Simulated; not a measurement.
Starting geometry of a relaxation of a model of amorphous Ga$_{28}$O$_{42}$, as a machine-learned potential (CHGNet) left it. It is a model cell: composition and starting density were chosen by hand, and all elements were melted together.

```
CELL_PARAMETERS angstrom
      9.74893     0.00000     0.00000
      0.00000     9.74893     0.00000
      0.00000     0.00000     9.74893
ATOMIC_POSITIONS crystal
  Ga 0.01990 0.22485 0.66788
  Ga 0.60637 0.47641 0.99628
  Ga 0.86011 0.18739 0.00228
  Ga 0.18983 0.22985 0.98289
  Ga 0.82439 0.43767 0.22447
  Ga 0.37463 0.96090 0.29048
  Ga 0.84616 0.45666 0.78921
  Ga 0.36069 0.71426 0.08780
  Ga 0.69650 0.77077 0.67208
  Ga 0.15601 0.50913 0.91950
  Ga 0.47921 0.46910 0.27476
  Ga 0.97290 0.93526 0.48131
  Ga 0.40907 0.58749 0.74880
  Ga 0.71323 0.02636 0.26199
  Ga 0.78361 0.72723 0.35681
  Ga 0.49382 0.20804 0.45889
  Ga 0.90019 0.94288 0.81003
  Ga 0.69031 0.46847 0.52860
  Ga 0.10167 0.94730 0.12044
  Ga 0.47250 0.74574 0.46315
  Ga 0.27242 0.00116 0.62843
  Ga 0.23704 0.41084 0.46260
  Ga 0.66783 0.85194 0.01549
  Ga 0.36623 0.29623 0.75508
  Ga 0.37184 0.99675 0.94261
  Ga 0.08810 0.65742 0.27655
  Ga 0.90305 0.67602 0.00324
  Ga 0.00132 0.17988 0.33261
  O  0.96363 0.85705 0.97770
  O  0.44322 0.54501 0.10491
  O  0.89289 0.85066 0.64286
  O  0.33909 0.90623 0.47713
  O  0.37804 0.32351 0.35442
  O  0.08973 0.29015 0.46202
  O  0.48892 0.73240 0.66323
  O  0.84460 0.06549 0.39678
  O  0.90562 0.27119 0.19378
  O  0.26206 0.94333 0.80377
  O  0.08516 0.05104 0.59751
  O  0.05010 0.11253 0.03136
  O  0.98547 0.57203 0.86359
  O  0.38651 0.16078 0.61672
  O  0.63890 0.29254 0.52951
  O  0.21967 0.56924 0.36725
  O  0.08937 0.01080 0.30743
  O  0.77762 0.36534 0.94308
  O  0.50094 0.43616 0.83308
  O  0.28720 0.63947 0.88981
  O  0.73061 0.57786 0.68378
  O  0.43127 0.78052 0.26965
  O  0.71189 0.88514 0.83000
  O  0.97015 0.76858 0.38224
  O  0.94601 0.58003 0.16317
  O  0.32089 0.45117 0.63568
  O  0.80336 0.53645 0.38733
  O  0.15985 0.29602 0.79575
  O  0.89523 0.36259 0.64006
  O  0.17279 0.75991 0.13490
  O  0.53001 0.55920 0.43374
  O  0.37505 0.19049 0.92486
  O  0.89922 0.13115 0.81084
  O  0.29255 0.01761 0.12432
  O  0.72653 0.06157 0.07037
  O  0.71209 0.64995 0.99078
  O  0.47723 0.84808 0.00003
  O  0.66399 0.80871 0.48153
  O  0.73035 0.83748 0.20708
  O  0.64132 0.40407 0.17829
  O  0.17420 0.39720 0.06320
  O  0.53313 0.07275 0.32414
```

The numbers are results of PBE, scalar-relativistic without spin-orbit coupling (plane waves to 420 eV, PAW), not measurements. Sampling: the zone centre alone; Fermi-Dirac width 0.02 eV; no spin polarisation. The cell may change its volume, not its shape.

Cut-offs for bonds: Ga-Ga 2.68 Å, Ga-O 2.38 Å, O-O 1.58 Å. Two cations that share two anions don't count as bonded, nor two that share one unless they lie closer than Ga-Ga 2.61 Å.

Question: What does the relaxation do?

Answer: The energy falls by 6 meV/atom in 13 steps, and the largest force component goes from 0.33 to 0.008 eV/Å. Self-consistency was reached. The volume changes by -1.9 %, to 908.7 Å³ (the energy change holds a step of up to some meV/atom where a fresh plane-wave basis is taken at the new cell). Stress components of up to 2.2 GPa stay. Mean coordination at one set of cut-offs (metal atoms count anions alone where O, N, F or Cl are present): Ga 4.32 to 4.39, O 2.88 to 2.93.

Question: Which 12 atoms move most, and how (Å, apart from the cell's own change and a common shift)?

Answer: 
```tsv
atom	dx	dy	dz
Ga4	0.25	-0.16	0.24
O45	0.33	0.01	-0.10
Ga6	-0.33	0.10	-0.01
Ga10	0.04	-0.28	-0.06
O62	-0.01	0.09	-0.24
O60	0.22	-0.02	-0.06
Ga25	0.17	-0.02	-0.14
O69	0.17	-0.09	0.11
O50	-0.15	0.13	-0.08
Ga12	-0.11	-0.02	0.15
Ga18	-0.16	0.08	-0.02
O44	0.01	0.12	0.13
```
